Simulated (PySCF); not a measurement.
PySCF 2.14.0, B3LYP/def2-svp, df: Al(F)2(Me)(AsH3) ([AsH3].[CH3][Al]([F])[F]), 11 atoms. The geometry is a generated start, not checked to be a minimum at this level.

| Property | Value |
|---|---|
| task | energy |
| method | b3lyp |
| basis | def2-svp |
| two-electron scheme | density fitting |
| mol.max_memory | 3000 MB |
| mf.max_cycle | 100 |
| mf.DIIS | CDIIS (default) |
| mf.conv_tol | 1e-09 (default) |
| mf.grids.level | 3 (default) |
| basis functions | 122 |
| grid points | 141096 |

```xyz
11

Al     0.2782     0.0341     1.2419
F      1.9231    -0.0642     1.4335
F     -0.5679    -1.1688     2.0048
C     -0.5789     1.6957     0.6039
H     -1.3618     2.0603     1.2737
H     -1.0578     1.5559    -0.3720
H      0.1421     2.5064     0.4873
As     0.3125    -1.3824    -1.0938
H      1.2615    -2.4472    -1.5295
H      0.4965    -0.6541    -2.3908
H     -0.8475    -2.1359    -1.6590
```

With the defaults (mf.diis = true, mf.level_shift = 0, mf.diis_space = 8, mf.diis_damp = 0, mf.damp = 0, mf.diis_start_cycle = 1, mf.init_guess = minao) it converges in 12 Fock builds. One run each on 2 threads, 1 BLAS thread, with these changes:
- mf.init_guess = mod_huckel
- mf.diis_damp = 0.3
- mf.level_shift = 0.3 Hartree
- mf.diis_space = 5
- mf.diis_space = 12
- mf.diis_space = 3
- mf.init_guess = 1e
- mf.damp = 0.3, mf.diis_start_cycle = 4
- mf.diis = false

**Question.** Which runs fail or end elsewhere than the default run?

**Answer.** No convergence: mf.diis = false (the run ends without SCF convergence in 100 cycles). The rest reach the solution of the defaults.

| setting | Fock builds | end |
|---|---|---|
| mf.diis_damp = 0.3 | 11 | same solution |
| the defaults | 12 | same solution |
| mf.diis_space = 12 | 12 | same solution |
| mf.diis_space = 5 | 12 | same solution |
| mf.diis_space = 3 | 13 | same solution |
| mf.damp = 0.3, mf.diis_start_cycle = 4 | 14 | same solution |
| mf.init_guess = mod_huckel | 14 | same solution |
| mf.level_shift = 0.3 Hartree | 15 | same solution |
| mf.init_guess = 1e | 24 | same solution |
| mf.diis = false | 101 | no convergence |
